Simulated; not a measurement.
## Defect calculation: Fe on the Ge site in chalcopyrite ZnGeP2

All values below come from PBE, PAW (plane waves to 420 eV). The supercell holds 64 host sites (2×2×1 repeats of a cell of 16 atoms), with a 2×2×2 shifted k-point sampling for the final energies. Site at the start: the Ge site. Energies of charged states are corrected for periodic images (point charge plus alignment at distant sites). Dielectric constants: PBE linear response of the host. Host gap at this level: 1.14 eV. These values are not converged in cell size to better than tenths of an eV. The semilocal functional narrows the gap, so deep levels can fall outside it. Spin–orbit coupling is left out, and no Hubbard U is applied to the open shells. Each state is the lowest found from its start.

Charges with a result: +1, 0, −1, −2. Others weren't obtained, and one of them could lie lower, also by skipping a charge.

```tsv
charge	moment (μB)	largest move off a lattice site (Å)	image correction with alignment (eV)	above the lowest spin state (eV)
+1†	1.0	0.19	0.03	0.00
+1†	1.0	0.19	0.03	0.00
0	not spin-polarised	0.18	0.00	0.00
0†	2.0	0.15	0.00	0.16
−1†	1.0	0.17	0.17	0.00
−1	5.0	0.06	0.15	0.19
−2	4.0	0.09	0.53	0.00
−2†	not spin-polarised	0.20	0.54	0.23
```

† Not settled in this cell, so no level is given: charge +1: level within 0.1 eV of a band edge or past it; charge −1: a level filled in part.

Starting moments that weren't kept: charge +1 began with 3 μB and ended with 1.0; charge 0 began with 4 μB and ended with 2.0.

Flagged in the runs: a host whose relaxation on this sampling wasn't shown to rest, a strain field that reaches the edge of the cell.

All states together cost very roughly 5 core-hours.
